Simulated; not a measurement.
The parent structure is C in the diamond structure (space group Fd-3m, No. 227; a = 3.560 Å).

All numbers come from plane-wave PAW DFT at the r2SCAN level (unnamed code 500 eV), no spin-orbit coupling.

Before the change:

- Gap between the host's bands: 4.36 eV
- Gap character: indirect, Γ → a point along ⟨100⟩, about 1.3 Å⁻¹ from Γ

It is then changed as follows: 0.00790 electrons added to each cell, a density of 7.0×10^20 cm⁻³, with a uniform compensating background at fixed cell and a 300 K Fermi–Dirac width.

### Question
How does this affect the Fermi level from band edge, gap between the host's bands and gap character?

### Answer
The Fermi level relative to the doped band's edge (positive inside the band; to 0.05 eV) amounts to +0.15 eV; the gap between the host's bands is still 4.36 eV; the gap character remains indirect, Γ → a point along ⟨100⟩, about 1.3 Å⁻¹ from Γ.

Charged cell with a jellium background: band edges are those of the host's band count, energies are not comparable with the neutral cell, and many-body gap narrowing is missing. Whether these cells are dynamically stable was not tested.
